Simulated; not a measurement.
MgS under load (space group Immm), r2SCAN with spin-orbit coupling, rigid bands. Condition of this run: uniaxial stress along [110] of -2 GPa (compression positive) (the target of the relaxation). Band gap 3.294 eV, N_c = 6.57e18 cm⁻³ and N_v = 3.57e19 cm⁻³ at 300 K, conductivity masses along y (a = (0.02, 2.62, 2.59) Å; b = (2.62, 0.02, 2.59) Å; c = (2.64, 2.64, 0.00) Å) of 0.328 mₑ (electrons) and 0.729 mₑ (holes). Take k_BT = 0.02585 eV.

Question: Find the intrinsic carrier density and the intrinsic Fermi level.

Answer: n_i = √(N_c N_v) exp(−E_g/2k_BT) = 3.3e-9 cm⁻³. The level lies (k_BT/2) ln(N_v/N_c) = 22 meV from mid-gap (positive towards the conduction band). Each 0.1 eV added to the gap lowers n_i by a factor of 6.9.

Question: A film of it is 2 nm thick, with its normal along y. Estimate the confinement energies in an infinite well.

Answer: ħ²π²/(2m t²) = 0.376 eV·nm²/(m/mₑ × t²) gives 287 meV for electrons and 129 meV for holes, so the gap would widen to about 3.71 eV. Finite barriers and nonparabolic bands lower this, and with several valleys or bands the heaviest mass along the normal sets the lowest level, not this average.

Question: What thermal injection velocity √(2k_BT/πm) limits a ballistic channel along y?

Answer: 9.39e6 cm/s for electrons and 6.30e6 cm/s for holes, a ratio of √(m_h/m_e) = 1.49, for dilute carriers.

Rigid bands with the computed gap; masses take one relaxation time for all states.
